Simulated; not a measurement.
This input is the reference run, Cu₃N (space group Pm-3m, No. 221), computed with plane-wave PAW DFT at the LDA level (420 eV), without spin-orbit coupling:

Input:
```yaml
crystal:
  lattice:
    - [3.7208545091, 0, 0]
    - [0, 3.7208545091, 0]
    - [0, 0, 3.7208545091]
  atoms:
    - { symbol: Cu, position: [0.5, 0, 0] }
    - { symbol: Cu, position: [0, 0.5, 0] }
    - { symbol: Cu, position: [0, 0, 0.5] }
    - { symbol: N, position: [0, 0, 0] }
basis: { ecutwfc: 420, ecutrho_ratio: 4, xc_grid: 2, fft_grid_basis: typed }
kpoints: { mp_grid: { grid: [13, 13, 13] } }
hamiltonian:
  xc: lda
  dispersion: none
  pseudopotentials: { kind: paw }
scf: { occupations: { method: fermi_dirac, width: 0.05 }, convergence: { dr2_threshold: 0.0000000004 } }
output: { forces: true, stress: true }
checkpoint: { write: state.ck, write_every: 1000 }
```

Q: Write the input for this change: tensile biaxial strain of 1.80 % in the plane normal to [001], as in epitaxy on a mismatched substrate; the out-of-plane cell vector and the atoms relax.

A: 
Input:
```yaml
crystal:
  lattice:
    - [3.7878298903, 0, 0]
    - [0, 3.7878298903, 0]
    - [0, 0, 3.6873668185]
  atoms:
    - { symbol: Cu, position: [0.5, 0, 0] }
    - { symbol: Cu, position: [0, 0.5, 0] }
    - { symbol: Cu, position: [0, 0, 0.5] }
    - { symbol: N, position: [0, 0, 0] }
basis: { ecutwfc: 420, ecutrho_ratio: 4, xc_grid: 2, fft_grid_basis: typed }
kpoints: { mp_grid: { grid: [13, 13, 13] } }
hamiltonian:
  xc: lda
  dispersion: none
  pseudopotentials: { kind: paw }
scf: { occupations: { method: fermi_dirac, width: 0.05 } }
relax: { f_tol: 0.005, max_steps: 50, cell: { stress_tol: 0.01, fix: [a, b, gamma] } }
output: { forces: true, stress: true }
checkpoint: { write: state.ck, write_every: 1000 }
```
This is the input that was run; other choices of cell and start would serve too.

No phonon test of stability was made. The final runs are not spin-polarised.
